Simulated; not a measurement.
# Al2Pt: tensor shear ε_xy = +0.57 %

Start from Al2Pt (space group Fm-3m, No. 225; a = 5.947 Å; relaxed with 0.1 eV smearing). Axes: x, y, z lie along the cube axes.

It is then changed as follows: tensor shear ε_xy = +0.57 % (engineering shear γ = 0.0114); the atoms relax in the strained cell.

Level of theory: Kohn–Sham DFT with the PBE functional, run with PAW and 420 eV plane waves, no spin-orbit coupling. Γ-centred 17×17×17 mesh, Fermi–Dirac width 0.1 eV.

- Volume per atom: 17.52 Å³ (base 17.52 Å³)
- Shortest interatomic distance: 257.1 pm (base 257.5 pm)
- Energy relative to the base (free energy F): +0.3 meV/atom
- Pressure (mean of the normal stresses, compression positive): 0.0 GPa (base 0.0 GPa)
- Band gap: zero (base zero)
- Largest internal atomic displacement: 0.010 Å
- Stress (xx, yy, zz, yz, xz, xy; compression positive): (0.0, 0.0, 0.0, 0.0, 0.0, -0.5) GPa

Final structure:

```
CELL_PARAMETERS angstrom
      0.01695     2.97326     2.97326
      2.97326     0.01695     2.97326
      2.99021     2.99021     0.00000
ATOMIC_POSITIONS crystal
  Al 0.24828 0.24828 0.25172
  Al 0.75172 0.75172 0.74828
  Pt 0.00000 0.00000 0.00000
```

No phonon test of stability was made. All final runs are without spin polarisation.
